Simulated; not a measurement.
The starting structures come from a database of crystals and need not be the phases stable at ambient conditions.

 Where the default PAW files enter, the runs use the earlier of the program's two default sets.

Data:

```yaml
crystal:
  lattice:
    - [6.47493, 0.00000, 0.00000]
    - [2.18794, 6.09407, 0.00000]
    - [2.14350, -3.04704, 3.72546]
  atoms:
    - { symbol: Zn, position: [0.00000, 0.00000, 0.00000] }
    - { symbol: Cu, position: [0.75000, 0.75000, 0.50000] }
    - { symbol: Cu, position: [0.25000, 0.25000, 0.50000] }
    - { symbol: Ge, position: [0.50000, 0.50000, 0.00000] }
    - { symbol: S, position: [0.12988, 0.61542, 0.48554] }
    - { symbol: S, position: [0.87012, 0.38458, 0.00000] }
    - { symbol: S, position: [0.61542, 0.12988, 0.51446] }
    - { symbol: S, position: [0.38458, 0.87012, 0.00000] }
```

Space group of this cell: I-42m. The cell is taken as given; by PBEsol its mean pressure is -0.8 GPa.

Calculation: PBEsol (plane waves, PAW).

The current runs along the normal of the first two printed vectors; no spin-orbit coupling. Scaled by the factor s: both lengths across the current (ions clamped). Meshes 8×8×8 and 6×6 across the current in all rows.

```tsv
s	mean pressure (GPa)	slowest mid-gap decay constant κ (1/Å)
0.98	3.0	0.072
1.00	-0.8	0.052
1.02	-3.7	?
```

Question: Take the slope of the slowest mid-gap decay constant κ against ln s from the two given rows, extrapolate to s = 1.02, and say what the run there gives.

Answer: Slope = (0.072 − 0.052) / ln 0.98 = -0.990 1/Å. The line gives 0.052 + (-0.990) × ln 1.02 = 0.032 1/Å. The run gives 0.027 1/Å, 0.005 1/Å under the line, 28 % of the predicted step.
